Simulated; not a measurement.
Given:

```
CELL_PARAMETERS angstrom
      4.53121    -6.40534     0.00000
      4.53121     6.40534     0.00000
      0.00000     0.00000     4.52871
ATOMIC_POSITIONS crystal
  Te 0.75280 0.24720 0.00000
  Te 0.24452 0.24452 0.50000
  Te 0.75548 0.75548 0.50000
  Te 0.24720 0.75280 0.00000
  Sn 0.00000 0.00000 0.00000
  Pb 0.50000 0.00000 0.50000
  Pb 0.00000 0.50000 0.50000
  Pb 0.50000 0.50000 0.00000
```

No spin polarisation.

The values are results of PBEsol (plane waves to 420 eV, PAW, scalar-relativistic without spin-orbit coupling), earlier PAW set, not measurements. k-mesh 5×5×7 (Γ-centred); smearing 0.05 eV (Fermi–Dirac).

### Question
Predict the band gap, hole mass and gap character.

### Answer
The band gap comes out as 0.26 eV and the hole mass is 0.046 mₑ along a, 0.059 mₑ along b, 0.084 mₑ along c (at T). The gap character (in this cell's own zone, which can be folded) is direct at T.

Each cell is one ordered arrangement of few atoms, which overstates ordering effects compared with a random alloy. Spin-orbit coupling, missing from the scalar runs, can matter with Pb and Te. Effective masses come from finite differences of ±0.01 Å⁻¹. No phonon test of stability was made. The cell was made from PbTe by this change: x(Sn) = 0.25, 8 atoms, Cmmm. A zero or small gap of SnPb3Te4 can be the functional's error rather than a property of the material.

The program is a code for electronic structure.
